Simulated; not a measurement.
N on the (0001) surface of wurtzite GaN (2x2 Ga adatom at T4; a constructed slab, bottom: 3 H on 4 bottom sites), one in a cell of 36 Å², started at the site 'hollow Ga-Ga-Ga over Ga at depth 2.1 Å'

Host crystal: wurtzite GaN, with a band gap (PBE, scalar-relativistic without spin-orbit coupling).

All values below come from PBE (plane waves to 420 eV, PAW).

Slab: 45 atoms, 13.9 Å thick at the start with caps and adatoms under the adsorbate (thin: gaps and levels are the slab's own); k 4x4x1, smearing 0.01 eV, dipole-corrected; 23 atoms held, the rest relaxed; start symmetry kept, larger cells not searched; spin-polarised, ending with about 1.0 μB a cell, a value that depends on the mesh; orders that need a larger cell were not tried, no spin-orbit, no U, no dispersion correction. Its gap by band count is narrow, 0.05 eV on this mesh, and the smearing reaches across it. At the end it is bonded to 2 Ga. In PBE this state lies 0.07 eV over the lowest of the starts that converged ('over Ga at depth 1.7 Å #2').

| Item | Value |
|---|---|
| energy of the end state, in which the adsorbate broke or entered a bond of the host, against ½ N2(g) | 1.13 eV |
| change of the step from the bottom to the top vacuum level, against the clean slab | 0.72 eV |
| energy released by relaxation | 3.09 eV |
| height of the binding atom over the mean of the host atoms within 0.3 Å of the top one | 0.019 Å |
| largest move of a host atom | 1.70 Å |
| caution | the clean host was not checked against rearrangement in a larger or rattled cell |
| caution | the host itself rearranges in this cell, so the energy holds part of a reconstruction |

A negative adsorption energy means that the adsorbate is more stable on the surface than in its reference.
